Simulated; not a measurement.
## zincblende BAs (F-43m) under biaxial stress in the (001) plane: levels of theory

```cif
data_As4B4
_chemical_formula_sum 'B4 As4'
_space_group_name_H-M_alt 'F-43m'
_space_group_IT_number 216
_space_group_name_Hall 'F -4 2 3'
_cell_length_a 4.76788
_cell_length_b 4.76788
_cell_length_c 4.76788
_cell_angle_alpha 90.000
_cell_angle_beta 90.000
_cell_angle_gamma 90.000
loop_
_atom_site_label
_atom_site_type_symbol
_atom_site_symmetry_multiplicity
_atom_site_Wyckoff_symbol
_atom_site_fract_x
_atom_site_fract_y
_atom_site_fract_z
_atom_site_occupancy
B1 B 4 a 0.00000 0.00000 0.00000 1
As1 As 4 d 0.75000 0.75000 0.75000 1
```
(The calculation used a cell of 2 atoms; values per cell refer to that cell.)

One set of cells (cell and atoms relaxed with PBEsol, then loaded; compression positive), bands by the program at 2 levels. SOC is spin-orbit coupling.

```
Level       gap at -9.60 GPa (eV)  gap unloaded (eV)  gap at 9.60 GPa (eV)
----------  ---------------------  -----------------  --------------------
PBE+SOC                     0.461              1.116                 0.745
r2SCAN+SOC                  0.602              1.300                 0.909
```

### Question
Compare the spread of the gaps with that of the shifts.

### Answer
Shifts from the unloaded gap: PBE+SOC -0.655 and -0.371 eV; r2SCAN+SOC -0.698 and -0.391 eV. The unloaded gaps spread over 0.184 eV and the shifts over 0.043 eV, so the levels agree better on the shift. Adding the shifts of PBE+SOC to the unloaded gap of r2SCAN+SOC gives 0.645 and 0.929 eV, against 0.602 and 0.909 eV computed.

 Gaps are resolved to about 0.01 eV; the mean electron masses of the levels agree within half at each load. Every relaxation keeps the zincblende phase, so a transition, a distortion that breaks the symmetry or fracture can't show.
